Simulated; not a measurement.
## SiO2, response to strain

Start from SiO₂ in the rutile structure (space group P4_2/mnm, No. 136).

```cif
data_O4Si2
_chemical_formula_sum 'Si2 O4'
_space_group_name_H-M_alt 'P 1'
_space_group_IT_number 1
_cell_length_a 4.19450
_cell_length_b 4.19450
_cell_length_c 2.67848
_cell_angle_alpha 90.000
_cell_angle_beta 90.000
_cell_angle_gamma 90.000
loop_
_space_group_symop_operation_xyz
  'x, y, z'
loop_
_atom_site_label
_atom_site_type_symbol
_atom_site_fract_x
_atom_site_fract_y
_atom_site_fract_z
_atom_site_occupancy
Si1 Si 0.00000 0.00000 0.00000 1
Si2 Si 0.50000 0.50000 0.50000 1
O1 O 0.30606 0.30606 0.00000 1
O2 O 0.80606 0.19394 0.50000 1
O3 O 0.19394 0.80606 0.50000 1
O4 O 0.69394 0.69394 0.00000 1
```

Strains are applied to the cell and any free atomic positions relax.

Method: PBEsol, PAW, cutoff 420 eV, without spin-orbit coupling.

Notes on the quantities. energy relative to the base: free energy F.

| variant | electron mass | energy relative to the base | shortest interatomic distance |
|---|---|---|---|
| base | 0.37 mₑ along c, 0.47 mₑ across (at Γ) | 0 meV/atom | 1.766 Å |
| isotropic strain −3.00 % | 0.26 mₑ along c, 0.87 mₑ across (at Γ) | +66 meV/atom | 1.723 Å |
| isotropic strain −2.40 % | 0.43 mₑ along c, 0.56 mₑ across (at Γ) | +41 meV/atom | 1.732 Å |
| isotropic strain −1.80 % | 0.41 mₑ along c, 0.53 mₑ across (at Γ) | +23 meV/atom | 1.740 Å |
| isotropic strain −1.20 % | 0.40 mₑ along c, 0.51 mₑ across (at Γ) | +9.9 meV/atom | 1.749 Å |
| isotropic strain −0.60 % | 0.38 mₑ along c, 0.49 mₑ across (at Γ) | +2.4 meV/atom | 1.757 Å |

The levels and masses belong to the bands next to the band gap. Effective masses come from finite differences of ±0.01 Å⁻¹. No phonon test of stability was made.
